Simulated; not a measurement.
Starting structure for a constructed model of the (111) surface of fcc Ni, ferromagnetic, (√3x√3)R30° surface alloy, Sn on one Ni site of the top plane (bottom of the slab: a bare face, its two planes held).

```
CELL_PARAMETERS angstrom
      3.73286     2.15517     0.00000
     -3.73286     2.15517     0.00000
      0.00000     0.00000    26.50000
ATOMIC_POSITIONS crystal
  Ni 0.00000 0.66667 0.30774
  Ni 0.33333 0.33333 0.30774
  Ni 0.66667 0.00000 0.30774
  Ni 0.00000 0.33333 0.38442
  Ni 0.33333 0.00000 0.38442
  Ni 0.66667 0.66667 0.38442
  Ni 0.00000 0.00000 0.46110
  Ni 0.33333 0.66667 0.46110
  Ni 0.66667 0.33333 0.46110
  Ni 0.00000 0.66667 0.53777
  Ni 0.33333 0.33333 0.53777
  Ni 0.66667 0.00000 0.53777
  Ni 0.00000 0.33333 0.61445
  Ni 0.33333 0.00000 0.61445
  Ni 0.66667 0.66667 0.61445
  Sn 0.00000 0.00000 0.69226
  Ni 0.33333 0.66667 0.69226
  Ni 0.66667 0.33333 0.69226
```

Method: PBE (plane waves to 420 eV, PAW).

Set-up: 18 atoms, 10.2 Å thick at the start (thin: gaps and levels are the slab's own); mesh 10x10x1; 0.1 eV smearing; dipole correction on; 6 atoms held, the rest relaxed; symmetry of the start imposed; spin-polarised, no spin-orbit, no U. Held atoms (counted from 1): 1, 2, 3, 4, 5, 6.

Q: Which atoms move most when this structure relaxes, how far, and what energy is gained?

A: the energy falls by 0.53 eV. The run ends with a moment of 9.5 μB a cell. It is one candidate, not shown to be the stable structure of the face. Moves over a fifth of the largest (Å, atoms counted from 1):

```json
[
 {"atom": "Sn16", "Δx": "0.00", "Δy": "0.00", "Δz": "0.51"}
]
```

Path of the relaxation:

```
step  E − E_final (eV)  largest force component (eV/Å)
----  ----------------  ------------------------------
1                0.533                           2.453
2                0.241                           1.322
3                0.049                           0.488
4                0.003                           0.128
5                0.000                           0.022
6                0.000                           0.002
```
